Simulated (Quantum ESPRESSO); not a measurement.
## Sensitivity of a calculation on Mg₆ZrAl (Amm2, 8 atoms in the cell) to its settings

```yaml
crystal:
  lattice:
    - [4.93327, 0.00000, 0.00000]
    - [0.00000, 3.20302, 5.51161]
    - [0.00000, -3.20302, 5.51161]
  atoms:
    - { symbol: Mg, position: [0.00000, 0.33493, 0.83287] }
    - { symbol: Mg, position: [0.00000, 0.83287, 0.33493] }
    - { symbol: Mg, position: [0.00000, 0.33298, 0.33298] }
    - { symbol: Mg, position: [0.50000, 0.16459, 0.67105] }
    - { symbol: Mg, position: [0.50000, 0.67105, 0.16459] }
    - { symbol: Mg, position: [0.50000, 0.16599, 0.16599] }
    - { symbol: Zr, position: [0.50000, 0.67466, 0.67466] }
    - { symbol: Al, position: [0.00000, 0.82293, 0.82293] }
```

Base run A: PBEsol, SSSP 1.1.2 efficiency (PBE) pseudopotentials run with Quantum ESPRESSO 7.5, self-consistent single point.

Its settings: ecutwfc = 40 Ry; ecutrho = 320 Ry; occupations = smearing; smearing = cold; degauss = 0.0036749 Ry; input_dft = pbesol; K_POINTS = automatic 4 4 4 1 1 1; conv_thr = 1e-11 Ry.

The starting cell comes from a database of computed structures (which also holds hypothetical and non-ambient phases and stackings), without a prior relaxation at this level.

ΔF is the free energy per atom less that of run A. A dash stands where there is no value to compare (another energy zero or no entropy term, no result, no spin, no clean gap, or a mesh too coarse for one). Total energies depend on the potentials, the functional and any Hubbard or dispersion term, so they are compared only between runs that share all of them.

Run A gave: pressure (GPa) -1.25; largest force (eV/Å) 0.117; k-points 12.

Runs:
- B: smearing: cold → fd
- C: nbnd: default → 46
- D: degauss: 0.0036749 Ry → 0.036749 Ry
- E: vdw_corr: default → grimme-d3; dftd3_version: default → 4; dftd3_threebody: default → false [PBEsol-D3(BJ)]
- F: input_dft: pbesol → wc [Wu-Cohen GGA]
- G: ecutwfc: 40 Ry → 60 Ry; ecutrho: 320 Ry → 480 Ry
- H: K_POINTS: automatic 4 4 4 1 1 1 → automatic 7 6 6 1 1 1
- I: diagonalization: default → cg
- J: force_symmorphic: default → true
- K: mixing_beta: default → 0.6

**Question.** What does run F change against A?

**Answer.** The pressure goes from -1.25 to -1.14 GPa and the largest force goes from 0.117 to 0.125 eV/Å.

**Question.** What does run E change against A?

**Answer.** The pressure goes from -1.25 to -3.60 GPa and the largest force stays at 0.117 eV/Å.

**Question.** What does run D change against A?

**Answer.** The free energy rises by 1.4 meV/atom, the pressure moves little (-1.25 to -1.24 GPa) and the largest force goes from 0.117 to 0.101 eV/Å. These shifts hold for the 4 4 4 mesh only, which isn't converged: the denser mesh of run H alone raises the free energy by 4.1 meV/atom and brings the largest force to 0.077 eV/Å.

```
run  ΔF (meV/atom)  pressure (GPa)  largest force (eV/Å)  k-points
---  -------------  --------------  --------------------  --------
A             0.00           -1.25                 0.117        12
B             -3.0           -1.24                 0.129        12
C             0.00           -1.25                 0.117        12
D             1.41           -1.24                 0.101        12
E                –           -3.60                 0.117        12
F                –           -1.14                 0.125        12
G            -0.19           -1.25                 0.117        12
H              4.1           -1.25                 0.077        48
I             0.00           -1.25                 0.117        12
J             0.00           -1.25                 0.117        12
K             0.00           -1.25                 0.117        12
```
